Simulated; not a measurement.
Step 7 of a relaxation of a melt-quenched model of amorphous Si32La4O74 on silicon (110). It is a model cell: composition and starting density were chosen by hand.

```yaml
crystal:
  lattice:
    - [10.94000, 0.00000, 0.00000]
    - [0.00000, 11.60362, 0.00000]
    - [0.00000, 0.00000, 24.93386]
  atoms:
    - { symbol: Si, position: [0.26279, 0.00465, 0.02150] }
    - { symbol: Si, position: [0.13279, 0.15890, 0.01447] }
    - { symbol: Si, position: [0.25764, 0.32305, 0.01401] }
    - { symbol: Si, position: [0.12359, 0.47553, 0.99902] }
    - { symbol: Si, position: [0.26496, 0.70956, 0.00346] }
    - { symbol: Si, position: [0.12337, 0.85239, 0.01800] }
    - { symbol: Si, position: [0.75844, 0.02133, 0.02308] }
    - { symbol: Si, position: [0.68701, 0.25815, 0.04841] }
    - { symbol: Si, position: [0.83215, 0.45054, 0.00315] }
    - { symbol: Si, position: [0.57167, 0.50028, 0.00755] }
    - { symbol: Si, position: [0.75148, 0.70892, 0.02301] }
    - { symbol: Si, position: [0.61961, 0.86895, 0.02431] }
    - { symbol: Si, position: [0.37907, 0.02223, 0.09771] }
    - { symbol: Si, position: [0.01028, 0.17284, 0.09241] }
    - { symbol: Si, position: [0.36959, 0.34532, 0.09571] }
    - { symbol: Si, position: [0.00458, 0.50483, 0.08482] }
    - { symbol: Si, position: [0.37118, 0.68634, 0.08766] }
    - { symbol: Si, position: [0.99699, 0.84440, 0.09440] }
    - { symbol: Si, position: [0.87942, 0.01490, 0.09993] }
    - { symbol: Si, position: [0.50712, 0.19117, 0.09620] }
    - { symbol: Si, position: [0.87657, 0.33176, 0.08857] }
    - { symbol: Si, position: [0.48867, 0.51570, 0.09322] }
    - { symbol: Si, position: [0.88202, 0.67087, 0.09460] }
    - { symbol: Si, position: [0.49384, 0.85285, 0.09891] }
    - { symbol: Si, position: [0.24441, 0.01405, 0.17014] }
    - { symbol: Si, position: [0.12264, 0.18126, 0.17161] }
    - { symbol: Si, position: [0.24645, 0.34727, 0.17311] }
    - { symbol: Si, position: [0.12024, 0.51194, 0.16657] }
    - { symbol: Si, position: [0.24641, 0.67830, 0.16658] }
    - { symbol: Si, position: [0.12362, 0.84536, 0.17096] }
    - { symbol: Si, position: [0.74896, 0.01590, 0.17393] }
    - { symbol: Si, position: [0.62787, 0.18466, 0.17393] }
    - { symbol: Si, position: [0.76098, 0.34513, 0.17098] }
    - { symbol: Si, position: [0.63121, 0.51035, 0.16709] }
    - { symbol: Si, position: [0.75481, 0.67735, 0.17161] }
    - { symbol: Si, position: [0.63255, 0.84465, 0.17109] }
    - { symbol: Si, position: [0.38325, 0.00888, 0.24095] }
    - { symbol: Si, position: [0.99323, 0.18179, 0.24743] }
    - { symbol: Si, position: [0.37705, 0.34677, 0.24984] }
    - { symbol: Si, position: [0.99252, 0.51357, 0.24582] }
    - { symbol: Si, position: [0.38184, 0.67783, 0.24224] }
    - { symbol: Si, position: [0.00099, 0.84852, 0.24972] }
    - { symbol: Si, position: [0.87343, 0.01336, 0.25064] }
    - { symbol: Si, position: [0.50132, 0.17824, 0.24973] }
    - { symbol: Si, position: [0.86596, 0.34625, 0.25472] }
    - { symbol: Si, position: [0.50435, 0.51000, 0.24467] }
    - { symbol: Si, position: [0.87453, 0.68177, 0.25155] }
    - { symbol: Si, position: [0.50717, 0.84355, 0.24799] }
    - { symbol: Si, position: [0.26750, 0.01282, 0.31790] }
    - { symbol: Si, position: [0.13915, 0.17465, 0.31582] }
    - { symbol: Si, position: [0.24184, 0.35149, 0.32451] }
    - { symbol: Si, position: [0.11831, 0.51843, 0.32144] }
    - { symbol: Si, position: [0.25422, 0.68134, 0.31867] }
    - { symbol: Si, position: [0.13426, 0.84807, 0.32441] }
    - { symbol: Si, position: [0.75301, 0.00869, 0.32865] }
    - { symbol: Si, position: [0.60350, 0.15830, 0.33304] }
    - { symbol: Si, position: [0.73538, 0.33480, 0.33474] }
    - { symbol: Si, position: [0.62095, 0.50947, 0.32517] }
    - { symbol: Si, position: [0.74482, 0.67777, 0.32844] }
    - { symbol: Si, position: [0.62478, 0.84422, 0.32863] }
    - { symbol: Si, position: [0.42811, 0.05141, 0.37916] }
    - { symbol: Si, position: [0.05264, 0.14112, 0.39876] }
    - { symbol: Si, position: [0.32832, 0.38929, 0.40945] }
    - { symbol: Si, position: [0.98813, 0.52718, 0.39901] }
    - { symbol: Si, position: [0.37084, 0.70325, 0.39906] }
    - { symbol: Si, position: [0.02202, 0.83816, 0.40549] }
    - { symbol: Si, position: [0.89702, 0.99893, 0.40086] }
    - { symbol: Si, position: [0.62942, 0.00246, 0.49110] }
    - { symbol: Si, position: [0.87340, 0.35088, 0.41083] }
    - { symbol: Si, position: [0.48512, 0.52711, 0.39860] }
    - { symbol: Si, position: [0.87262, 0.69357, 0.40466] }
    - { symbol: Si, position: [0.50820, 0.87450, 0.40878] }
    - { symbol: Si, position: [0.84621, 0.88949, 0.58660] }
    - { symbol: Si, position: [0.80797, 0.63789, 0.74983] }
    - { symbol: Si, position: [0.85372, 0.02577, 0.49300] }
    - { symbol: Si, position: [0.03058, 0.16991, 0.63517] }
    - { symbol: Si, position: [0.54912, 0.74914, 0.76941] }
    - { symbol: Si, position: [0.77512, 0.13903, 0.61755] }
    - { symbol: Si, position: [0.31994, 0.13976, 0.44847] }
    - { symbol: Si, position: [0.35404, 0.32090, 0.74570] }
    - { symbol: Si, position: [0.18666, 0.03103, 0.83397] }
    - { symbol: Si, position: [0.15401, 0.56833, 0.45477] }
    - { symbol: Si, position: [0.70723, 0.25913, 0.50941] }
    - { symbol: Si, position: [0.02503, 0.57028, 0.56932] }
    - { symbol: Si, position: [0.94632, 0.36117, 0.91581] }
    - { symbol: Si, position: [0.45260, 0.53711, 0.71383] }
    - { symbol: Si, position: [0.77443, 0.66511, 0.52783] }
    - { symbol: Si, position: [0.53251, 0.23984, 0.82872] }
    - { symbol: Si, position: [0.19023, 0.85933, 0.74088] }
    - { symbol: Si, position: [0.27962, 0.01194, 0.64026] }
    - { symbol: Si, position: [0.40725, 0.97621, 0.52906] }
    - { symbol: Si, position: [0.10158, 0.40285, 0.60823] }
    - { symbol: Si, position: [0.49169, 0.20867, 0.64966] }
    - { symbol: Si, position: [0.67191, 0.43866, 0.78328] }
    - { symbol: Si, position: [0.99006, 0.21626, 0.81332] }
    - { symbol: Si, position: [0.42326, 0.88286, 0.93793] }
    - { symbol: Si, position: [0.57200, 0.48953, 0.51631] }
    - { symbol: Si, position: [0.39520, 0.43152, 0.59994] }
    - { symbol: Si, position: [0.08077, 0.28892, 0.70723] }
    - { symbol: Si, position: [0.90231, 0.86287, 0.94472] }
    - { symbol: Si, position: [0.45785, 0.98273, 0.81807] }
    - { symbol: Si, position: [0.00468, 0.11748, 0.93787] }
    - { symbol: Si, position: [0.98948, 0.73923, 0.66504] }
    - { symbol: Si, position: [0.42205, 0.38985, 0.91507] }
    - { symbol: La, position: [0.89877, 0.92310, 0.80009] }
    - { symbol: La, position: [0.33109, 0.65521, 0.84997] }
    - { symbol: La, position: [0.16142, 0.82969, 0.51274] }
    - { symbol: La, position: [0.73590, 0.64571, 0.88311] }
    - { symbol: O, position: [0.54763, 0.09688, 0.82771] }
    - { symbol: O, position: [0.71546, 0.15277, 0.00481] }
    - { symbol: O, position: [0.08564, 0.77983, 0.71005] }
    - { symbol: O, position: [0.86133, 0.69247, 0.80529] }
    - { symbol: O, position: [0.25944, 0.77710, 0.78353] }
    - { symbol: O, position: [0.99063, 0.26488, 0.41662] }
    - { symbol: O, position: [0.57694, 0.48104, 0.73645] }
    - { symbol: O, position: [0.64693, 0.59977, 0.54025] }
    - { symbol: O, position: [0.43714, 0.51672, 0.64956] }
    - { symbol: O, position: [0.76033, 0.99697, 0.60696] }
    - { symbol: O, position: [0.68342, 0.72286, 0.74140] }
    - { symbol: O, position: [0.55968, 0.85600, 0.96142] }
    - { symbol: O, position: [0.11503, 0.61109, 0.51819] }
    - { symbol: O, position: [0.78531, 0.21381, 0.56221] }
    - { symbol: O, position: [0.07264, 0.41218, 0.67336] }
    - { symbol: O, position: [0.23619, 0.45234, 0.45463] }
    - { symbol: O, position: [0.64678, 0.29901, 0.79433] }
    - { symbol: O, position: [0.45181, 0.30135, 0.60328] }
    - { symbol: O, position: [0.24699, 0.42407, 0.59846] }
    - { symbol: O, position: [0.34461, 0.31381, 0.95894] }
    - { symbol: O, position: [0.10509, 0.95425, 0.77496] }
    - { symbol: O, position: [0.83027, 0.44815, 0.93138] }
    - { symbol: O, position: [0.43677, 0.49291, 0.54405] }
    - { symbol: O, position: [0.85228, 0.98330, 0.97214] }
    - { symbol: O, position: [0.39900, 0.27319, 0.80301] }
    - { symbol: O, position: [0.32472, 0.02908, 0.79871] }
    - { symbol: O, position: [0.63705, 0.17069, 0.64514] }
    - { symbol: O, position: [0.46059, 0.27709, 0.70476] }
    - { symbol: O, position: [0.31697, 0.93965, 0.58526] }
    - { symbol: O, position: [0.79370, 0.32405, 0.46552] }
    - { symbol: O, position: [0.80037, 0.69609, 0.46559] }
    - { symbol: O, position: [0.63155, 0.36771, 0.53438] }
    - { symbol: O, position: [0.26667, 0.92608, 0.69228] }
    - { symbol: O, position: [0.53735, 0.69999, 0.83069] }
    - { symbol: O, position: [0.92764, 0.85579, 0.63963] }
    - { symbol: O, position: [0.14229, 0.07022, 0.62846] }
    - { symbol: O, position: [0.39646, 0.09916, 0.64792] }
    - { symbol: O, position: [0.06283, 0.43465, 0.93980] }
    - { symbol: O, position: [0.88880, 0.65973, 0.69517] }
    - { symbol: O, position: [0.45147, 0.67490, 0.73066] }
    - { symbol: O, position: [0.20343, 0.59063, 0.97839] }
    - { symbol: O, position: [0.52650, 0.89164, 0.77503] }
    - { symbol: O, position: [0.04700, 0.85394, 0.95841] }
    - { symbol: O, position: [0.66259, 0.49907, 0.84105] }
    - { symbol: O, position: [0.86376, 0.85481, 0.88248] }
    - { symbol: O, position: [0.93613, 0.92304, 0.53502] }
    - { symbol: O, position: [0.35754, 0.98894, 0.96808] }
    - { symbol: O, position: [0.34316, 0.46479, 0.74505] }
    - { symbol: O, position: [0.21999, 0.27335, 0.73007] }
    - { symbol: O, position: [0.76569, 0.77977, 0.56659] }
    - { symbol: O, position: [0.34723, 0.47076, 0.87361] }
    - { symbol: O, position: [0.34354, 0.75909, 0.94575] }
    - { symbol: O, position: [0.89256, 0.11034, 0.81204] }
    - { symbol: O, position: [0.92436, 0.24041, 0.94758] }
    - { symbol: O, position: [0.65832, 0.61360, 0.98993] }
    - { symbol: O, position: [0.43978, 0.90716, 0.87398] }
    - { symbol: O, position: [0.83643, 0.74316, 0.96788] }
    - { symbol: O, position: [0.51959, 0.29560, 0.88894] }
    - { symbol: O, position: [0.36560, 0.27393, 0.44359] }
    - { symbol: O, position: [0.79619, 0.49605, 0.75477] }
    - { symbol: O, position: [0.24840, 0.68249, 0.44540] }
    - { symbol: O, position: [0.62294, 0.15173, 0.48558] }
    - { symbol: O, position: [0.67079, 0.38645, 0.00810] }
    - { symbol: O, position: [0.49658, 0.48757, 0.95167] }
    - { symbol: O, position: [0.05663, 0.27350, 0.58843] }
    - { symbol: O, position: [0.05561, 0.67482, 0.61362] }
    - { symbol: O, position: [0.96081, 0.32917, 0.85291] }
    - { symbol: O, position: [0.34544, 0.87721, 0.49064] }
    - { symbol: O, position: [0.12888, 0.16512, 0.82164] }
    - { symbol: O, position: [0.34560, 0.10178, 0.51199] }
    - { symbol: O, position: [0.16982, 0.11864, 0.44144] }
    - { symbol: O, position: [0.57449, 0.50474, 0.45195] }
    - { symbol: O, position: [0.88375, 0.58005, 0.55075] }
    - { symbol: O, position: [0.98170, 0.28391, 0.75512] }
```

Level of theory: PBE, scalar-relativistic without spin-orbit coupling (plane waves to 420 eV, PAW). Sampling: the zone centre alone; Fermi-Dirac width 0.05 eV; no spin polarisation.

Give the forces on the atoms.


```json
[
 {"atom": "Si1", "Fx": "0.08", "Fy": "-0.03", "Fz": "-0.02"},
 {"atom": "Si2", "Fx": "0.00", "Fy": "0.07", "Fz": "0.10"},
 {"atom": "Si3", "Fx": "0.02", "Fy": "-0.03", "Fz": "-0.03"},
 {"atom": "Si4", "Fx": "0.00", "Fy": "0.02", "Fz": "-0.10"},
 {"atom": "Si5", "Fx": "-0.05", "Fy": "-0.04", "Fz": "-0.07"},
 {"atom": "Si6", "Fx": "-0.05", "Fy": "-0.05", "Fz": "-0.05"},
 {"atom": "Si7", "Fx": "-0.01", "Fy": "0.03", "Fz": "0.01"},
 {"atom": "Si8", "Fx": "-0.01", "Fy": "-0.05", "Fz": "0.06"},
 {"atom": "Si9", "Fx": "-0.05", "Fy": "0.04", "Fz": "-0.06"},
 {"atom": "Si10", "Fx": "0.00", "Fy": "0.12", "Fz": "-0.10"},
 {"atom": "Si11", "Fx": "0.03", "Fy": "0.06", "Fz": "-0.06"},
 {"atom": "Si12", "Fx": "0.04", "Fy": "-0.03", "Fz": "-0.03"},
 {"atom": "Si13", "Fx": "0.03", "Fy": "-0.03", "Fz": "-0.04"},
 {"atom": "Si14", "Fx": "0.01", "Fy": "0.01", "Fz": "0.03"},
 {"atom": "Si15", "Fx": "0.01", "Fy": "0.02", "Fz": "-0.01"},
 {"atom": "Si16", "Fx": "-0.02", "Fy": "0.01", "Fz": "-0.01"},
 {"atom": "Si17", "Fx": "0.02", "Fy": "0.02", "Fz": "0.00"},
 {"atom": "Si18", "Fx": "0.00", "Fy": "-0.01", "Fz": "0.00"},
 {"atom": "Si19", "Fx": "0.03", "Fy": "-0.01", "Fz": "-0.02"},
 {"atom": "Si20", "Fx": "0.02", "Fy": "0.01", "Fz": "-0.01"},
 {"atom": "Si21", "Fx": "0.03", "Fy": "-0.01", "Fz": "0.01"},
 {"atom": "Si22", "Fx": "0.01", "Fy": "0.00", "Fz": "0.03"},
 {"atom": "Si23", "Fx": "0.03", "Fy": "-0.02", "Fz": "0.00"},
 {"atom": "Si24", "Fx": "0.03", "Fy": "-0.01", "Fz": "0.00"},
 {"atom": "Si25", "Fx": "0.01", "Fy": "0.00", "Fz": "-0.02"},
 {"atom": "Si26", "Fx": "0.01", "Fy": "0.01", "Fz": "0.01"},
 {"atom": "Si27", "Fx": "-0.01", "Fy": "0.01", "Fz": "0.02"},
 {"atom": "Si28", "Fx": "0.02", "Fy": "0.00", "Fz": "-0.01"},
 {"atom": "Si29", "Fx": "0.00", "Fy": "0.01", "Fz": "0.00"},
 {"atom": "Si30", "Fx": "0.03", "Fy": "-0.01", "Fz": "-0.01"},
 {"atom": "Si31", "Fx": "-0.01", "Fy": "-0.02", "Fz": "0.00"},
 {"atom": "Si32", "Fx": "0.02", "Fy": "0.02", "Fz": "-0.01"},
 {"atom": "Si33", "Fx": "-0.02", "Fy": "0.00", "Fz": "0.00"},
 {"atom": "Si34", "Fx": "0.00", "Fy": "0.00", "Fz": "-0.01"},
 {"atom": "Si35", "Fx": "-0.02", "Fy": "0.02", "Fz": "0.02"},
 {"atom": "Si36", "Fx": "0.00", "Fy": "0.00", "Fz": "-0.01"},
 {"atom": "Si37", "Fx": "0.01", "Fy": "-0.02", "Fz": "0.00"},
 {"atom": "Si38", "Fx": "0.00", "Fy": "-0.01", "Fz": "0.04"},
 {"atom": "Si39", "Fx": "0.01", "Fy": "0.00", "Fz": "0.00"},
 {"atom": "Si40", "Fx": "0.02", "Fy": "0.01", "Fz": "-0.01"},
 {"atom": "Si41", "Fx": "0.00", "Fy": "0.00", "Fz": "0.00"},
 {"atom": "Si42", "Fx": "-0.02", "Fy": "0.00", "Fz": "0.02"},
 {"atom": "Si43", "Fx": "0.03", "Fy": "0.00", "Fz": "-0.01"},
 {"atom": "Si44", "Fx": "0.01", "Fy": "-0.01", "Fz": "0.01"},
 {"atom": "Si45", "Fx": "0.01", "Fy": "0.00", "Fz": "-0.02"},
 {"atom": "Si46", "Fx": "0.00", "Fy": "0.02", "Fz": "0.00"},
 {"atom": "Si47", "Fx": "0.03", "Fy": "0.00", "Fz": "-0.01"},
 {"atom": "Si48", "Fx": "0.00", "Fy": "-0.01", "Fz": "0.00"},
 {"atom": "Si49", "Fx": "-0.05", "Fy": "0.03", "Fz": "-0.03"},
 {"atom": "Si50", "Fx": "-0.01", "Fy": "-0.03", "Fz": "-0.01"},
 {"atom": "Si51", "Fx": "-0.02", "Fy": "-0.02", "Fz": "0.03"},
 {"atom": "Si52", "Fx": "0.01", "Fy": "0.01", "Fz": "-0.04"},
 {"atom": "Si53", "Fx": "0.03", "Fy": "0.02", "Fz": "-0.04"},
 {"atom": "Si54", "Fx": "-0.01", "Fy": "-0.02", "Fz": "0.00"},
 {"atom": "Si55", "Fx": "-0.02", "Fy": "-0.01", "Fz": "-0.01"},
 {"atom": "Si56", "Fx": "-0.02", "Fy": "0.04", "Fz": "-0.02"},
 {"atom": "Si57", "Fx": "-0.02", "Fy": "-0.03", "Fz": "0.02"},
 {"atom": "Si58", "Fx": "0.02", "Fy": "0.01", "Fz": "-0.02"},
 {"atom": "Si59", "Fx": "-0.03", "Fy": "0.01", "Fz": "0.01"},
 {"atom": "Si60", "Fx": "-0.04", "Fy": "-0.01", "Fz": "0.00"},
 {"atom": "Si61", "Fx": "0.01", "Fy": "-0.01", "Fz": "0.02"},
 {"atom": "Si62", "Fx": "0.01", "Fy": "-0.01", "Fz": "0.04"},
 {"atom": "Si63", "Fx": "-0.05", "Fy": "-0.05", "Fz": "-0.02"},
 {"atom": "Si64", "Fx": "-0.03", "Fy": "-0.01", "Fz": "0.03"},
 {"atom": "Si65", "Fx": "-0.10", "Fy": "0.00", "Fz": "0.08"},
 {"atom": "Si66", "Fx": "-0.05", "Fy": "0.06", "Fz": "-0.11"},
 {"atom": "Si67", "Fx": "0.01", "Fy": "-0.09", "Fz": "0.04"},
 {"atom": "Si68", "Fx": "-0.36", "Fy": "-0.11", "Fz": "-0.18"},
 {"atom": "Si69", "Fx": "0.02", "Fy": "0.02", "Fz": "0.07"},
 {"atom": "Si70", "Fx": "0.02", "Fy": "0.00", "Fz": "0.04"},
 {"atom": "Si71", "Fx": "0.01", "Fy": "0.02", "Fz": "0.13"},
 {"atom": "Si72", "Fx": "0.12", "Fy": "0.02", "Fz": "0.09"},
 {"atom": "Si73", "Fx": "-0.13", "Fy": "0.09", "Fz": "0.04"},
 {"atom": "Si74", "Fx": "0.08", "Fy": "-0.02", "Fz": "-0.02"},
 {"atom": "Si75", "Fx": "-0.03", "Fy": "0.07", "Fz": "-0.11"},
 {"atom": "Si76", "Fx": "0.10", "Fy": "0.23", "Fz": "0.08"},
 {"atom": "Si77", "Fx": "-0.01", "Fy": "0.07", "Fz": "-0.16"},
 {"atom": "Si78", "Fx": "0.06", "Fy": "-0.29", "Fz": "-0.34"},
 {"atom": "Si79", "Fx": "-0.06", "Fy": "-0.04", "Fz": "0.25"},
 {"atom": "Si80", "Fx": "-0.19", "Fy": "0.13", "Fz": "0.11"},
 {"atom": "Si81", "Fx": "-0.07", "Fy": "-0.11", "Fz": "-0.11"},
 {"atom": "Si82", "Fx": "0.04", "Fy": "0.15", "Fz": "0.14"},
 {"atom": "Si83", "Fx": "0.26", "Fy": "-0.12", "Fz": "0.15"},
 {"atom": "Si84", "Fx": "0.05", "Fy": "0.07", "Fz": "0.05"},
 {"atom": "Si85", "Fx": "-0.12", "Fy": "0.10", "Fz": "0.01"},
 {"atom": "Si86", "Fx": "-0.03", "Fy": "0.02", "Fz": "0.00"},
 {"atom": "Si87", "Fx": "0.00", "Fy": "0.10", "Fz": "0.24"},
 {"atom": "Si88", "Fx": "-0.06", "Fy": "0.01", "Fz": "-0.06"},
 {"atom": "Si89", "Fx": "0.07", "Fy": "-0.01", "Fz": "-0.03"},
 {"atom": "Si90", "Fx": "-0.03", "Fy": "0.05", "Fz": "0.12"},
 {"atom": "Si91", "Fx": "0.23", "Fy": "0.07", "Fz": "0.21"},
 {"atom": "Si92", "Fx": "-0.01", "Fy": "-0.04", "Fz": "0.02"},
 {"atom": "Si93", "Fx": "-0.22", "Fy": "0.04", "Fz": "-0.19"},
 {"atom": "Si94", "Fx": "0.05", "Fy": "-0.04", "Fz": "-0.07"},
 {"atom": "Si95", "Fx": "-0.04", "Fy": "0.12", "Fz": "-0.12"},
 {"atom": "Si96", "Fx": "0.08", "Fy": "0.13", "Fz": "-0.01"},
 {"atom": "Si97", "Fx": "0.16", "Fy": "0.05", "Fz": "0.10"},
 {"atom": "Si98", "Fx": "-0.08", "Fy": "0.02", "Fz": "-0.01"},
 {"atom": "Si99", "Fx": "-0.07", "Fy": "-0.04", "Fz": "0.07"},
 {"atom": "Si100", "Fx": "0.14", "Fy": "0.05", "Fz": "0.01"},
 {"atom": "Si101", "Fx": "0.02", "Fy": "0.07", "Fz": "-0.07"},
 {"atom": "Si102", "Fx": "0.04", "Fy": "-0.11", "Fz": "-0.10"},
 {"atom": "Si103", "Fx": "0.07", "Fy": "0.04", "Fz": "0.08"},
 {"atom": "Si104", "Fx": "0.04", "Fy": "-0.02", "Fz": "0.00"},
 {"atom": "La105", "Fx": "0.04", "Fy": "-0.02", "Fz": "0.05"},
 {"atom": "La106", "Fx": "-0.02", "Fy": "0.02", "Fz": "-0.03"},
 {"atom": "La107", "Fx": "-0.04", "Fy": "-0.09", "Fz": "0.09"},
 {"atom": "La108", "Fx": "-0.02", "Fy": "0.04", "Fz": "0.01"},
 {"atom": "O109", "Fx": "-0.08", "Fy": "0.03", "Fz": "0.01"},
 {"atom": "O110", "Fx": "0.04", "Fy": "-0.07", "Fz": "-0.03"},
 {"atom": "O111", "Fx": "0.03", "Fy": "-0.01", "Fz": "-0.05"},
 {"atom": "O112", "Fx": "0.01", "Fy": "-0.01", "Fz": "-0.02"},
 {"atom": "O113", "Fx": "-0.03", "Fy": "0.02", "Fz": "0.02"},
 {"atom": "O114", "Fx": "0.02", "Fy": "0.07", "Fz": "-0.05"},
 {"atom": "O115", "Fx": "-0.05", "Fy": "-0.06", "Fz": "0.07"},
 {"atom": "O116", "Fx": "0.08", "Fy": "-0.08", "Fz": "-0.10"},
 {"atom": "O117", "Fx": "0.04", "Fy": "0.02", "Fz": "-0.04"},
 {"atom": "O118", "Fx": "0.06", "Fy": "0.09", "Fz": "0.02"},
 {"atom": "O119", "Fx": "-0.05", "Fy": "-0.05", "Fz": "0.09"},
 {"atom": "O120", "Fx": "-0.02", "Fy": "0.05", "Fz": "0.07"},
 {"atom": "O121", "Fx": "-0.08", "Fy": "0.01", "Fz": "0.04"},
 {"atom": "O122", "Fx": "-0.27", "Fy": "0.28", "Fz": "0.35"},
 {"atom": "O123", "Fx": "-0.02", "Fy": "0.02", "Fz": "0.00"},
 {"atom": "O124", "Fx": "0.02", "Fy": "-0.06", "Fz": "-0.03"},
 {"atom": "O125", "Fx": "0.00", "Fy": "0.08", "Fz": "-0.01"},
 {"atom": "O126", "Fx": "0.05", "Fy": "0.03", "Fz": "0.08"},
 {"atom": "O127", "Fx": "-0.03", "Fy": "-0.11", "Fz": "0.03"},
 {"atom": "O128", "Fx": "-0.08", "Fy": "0.01", "Fz": "-0.02"},
 {"atom": "O129", "Fx": "0.08", "Fy": "0.12", "Fz": "0.03"},
 {"atom": "O130", "Fx": "0.07", "Fy": "-0.09", "Fz": "0.09"},
 {"atom": "O131", "Fx": "0.00", "Fy": "0.04", "Fz": "0.04"},
 {"atom": "O132", "Fx": "-0.07", "Fy": "0.05", "Fz": "-0.02"},
 {"atom": "O133", "Fx": "0.05", "Fy": "-0.01", "Fz": "0.01"},
 {"atom": "O134", "Fx": "0.09", "Fy": "-0.08", "Fz": "0.11"},
 {"atom": "O135", "Fx": "0.12", "Fy": "-0.01", "Fz": "0.08"},
 {"atom": "O136", "Fx": "0.10", "Fy": "-0.08", "Fz": "0.09"},
 {"atom": "O137", "Fx": "0.05", "Fy": "0.02", "Fz": "-0.04"},
 {"atom": "O138", "Fx": "-0.06", "Fy": "-0.13", "Fz": "-0.14"},
 {"atom": "O139", "Fx": "-0.04", "Fy": "0.02", "Fz": "-0.19"},
 {"atom": "O140", "Fx": "-0.19", "Fy": "-0.08", "Fz": "-0.22"},
 {"atom": "O141", "Fx": "-0.01", "Fy": "-0.10", "Fz": "-0.05"},
 {"atom": "O142", "Fx": "0.05", "Fy": "-0.03", "Fz": "0.06"},
 {"atom": "O143", "Fx": "-0.04", "Fy": "-0.03", "Fz": "-0.01"},
 {"atom": "O144", "Fx": "-0.06", "Fy": "0.02", "Fz": "-0.02"},
 {"atom": "O145", "Fx": "-0.03", "Fy": "0.01", "Fz": "0.00"},
 {"atom": "O146", "Fx": "0.06", "Fy": "0.00", "Fz": "0.07"},
 {"atom": "O147", "Fx": "-0.05", "Fy": "0.01", "Fz": "-0.06"},
 {"atom": "O148", "Fx": "0.06", "Fy": "-0.04", "Fz": "0.07"},
 {"atom": "O149", "Fx": "0.03", "Fy": "0.02", "Fz": "0.06"},
 {"atom": "O150", "Fx": "-0.05", "Fy": "-0.03", "Fz": "-0.05"},
 {"atom": "O151", "Fx": "0.06", "Fy": "0.02", "Fz": "0.00"},
 {"atom": "O152", "Fx": "-0.02", "Fy": "0.04", "Fz": "0.02"},
 {"atom": "O153", "Fx": "-0.05", "Fy": "0.01", "Fz": "0.01"},
 {"atom": "O154", "Fx": "0.13", "Fy": "-0.11", "Fz": "0.09"},
 {"atom": "O155", "Fx": "-0.06", "Fy": "0.04", "Fz": "-0.06"},
 {"atom": "O156", "Fx": "0.05", "Fy": "-0.03", "Fz": "-0.08"},
 {"atom": "O157", "Fx": "0.07", "Fy": "-0.10", "Fz": "-0.26"},
 {"atom": "O158", "Fx": "-0.02", "Fy": "-0.03", "Fz": "0.01"},
 {"atom": "O159", "Fx": "0.00", "Fy": "-0.06", "Fz": "0.00"},
 {"atom": "O160", "Fx": "-0.05", "Fy": "-0.09", "Fz": "0.03"},
 {"atom": "O161", "Fx": "-0.05", "Fy": "-0.05", "Fz": "0.05"},
 {"atom": "O162", "Fx": "-0.05", "Fy": "0.10", "Fz": "-0.07"},
 {"atom": "O163", "Fx": "0.02", "Fy": "-0.04", "Fz": "0.02"},
 {"atom": "O164", "Fx": "-0.03", "Fy": "-0.09", "Fz": "0.05"},
 {"atom": "O165", "Fx": "0.00", "Fy": "-0.04", "Fz": "0.08"},
 {"atom": "O166", "Fx": "0.01", "Fy": "0.02", "Fz": "-0.02"},
 {"atom": "O167", "Fx": "0.04", "Fy": "0.09", "Fz": "0.12"},
 {"atom": "O168", "Fx": "-0.09", "Fy": "0.01", "Fz": "0.04"},
 {"atom": "O169", "Fx": "0.13", "Fy": "-0.09", "Fz": "-0.18"},
 {"atom": "O170", "Fx": "0.02", "Fy": "0.17", "Fz": "-0.02"},
 {"atom": "O171", "Fx": "0.01", "Fy": "-0.06", "Fz": "-0.05"},
 {"atom": "O172", "Fx": "-0.03", "Fy": "-0.05", "Fz": "0.10"},
 {"atom": "O173", "Fx": "-0.01", "Fy": "-0.11", "Fz": "0.02"},
 {"atom": "O174", "Fx": "-0.02", "Fy": "-0.07", "Fz": "-0.04"},
 {"atom": "O175", "Fx": "0.11", "Fy": "-0.14", "Fz": "0.06"},
 {"atom": "O176", "Fx": "0.00", "Fy": "-0.04", "Fz": "-0.09"},
 {"atom": "O177", "Fx": "-0.11", "Fy": "0.10", "Fz": "0.06"},
 {"atom": "O178", "Fx": "0.09", "Fy": "0.01", "Fz": "-0.36"},
 {"atom": "O179", "Fx": "-0.09", "Fy": "0.03", "Fz": "-0.04"},
 {"atom": "O180", "Fx": "-0.11", "Fy": "0.01", "Fz": "0.06"},
 {"atom": "O181", "Fx": "0.00", "Fy": "-0.03", "Fz": "-0.04"},
 {"atom": "O182", "Fx": "0.15", "Fy": "0.02", "Fz": "0.02"}
]
```
(forces in eV/Å)
